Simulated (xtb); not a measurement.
xtb 6.7.1, GFN2-xTB: Ir(amdMe)2(fmdH) (CC1[N](C)[Ir]23([NH]C=[NH]->2)([N](C)C(C)=[N]->3C)<-[N]=1C), 37 atoms. The geometry is a generated start, not checked to be a minimum at this level.

```json
{
  "method": "GFN2-xTB",
  "--acc": "1 (default)",
  "--etemp (K)": "300 (default)",
  "detailed input (--input)": "none: ANC optimiser, Lindh (1995) Hessian, microcycle=20, maxdispl=1.0, hlow=0.01 (default)",
  "basis_functions": "91",
  "valence_electrons": "96"
}
```

Charge 0 and multiplicity 1 are set for this test and not shown to be the ground state.

The structure is relaxed from this start with --opt LEVEL for the levels crude, sloppy, loose, lax, normal, tight, vtight, extreme, once each. Up to the end of the extreme run atoms move by at most 0.16 Å along an axis.

Question: Which level is enough to come within 1 meV of the tightest end point?

Answer: normal: 11 cycles against 44, ending 0.71 meV above.

```tsv
level	cycles	energy above the extreme run (meV)	gradient norm (eV/Å)
crude	1	4.3	0.074
sloppy	1	4.3	0.074
loose	1	4.3	0.074
lax	1	4.3	0.074
normal	11	0.71	0.022
tight	23	0.19	0.019
vtight	44	under 0.01	0.0024
extreme	44	—	0.0024
```
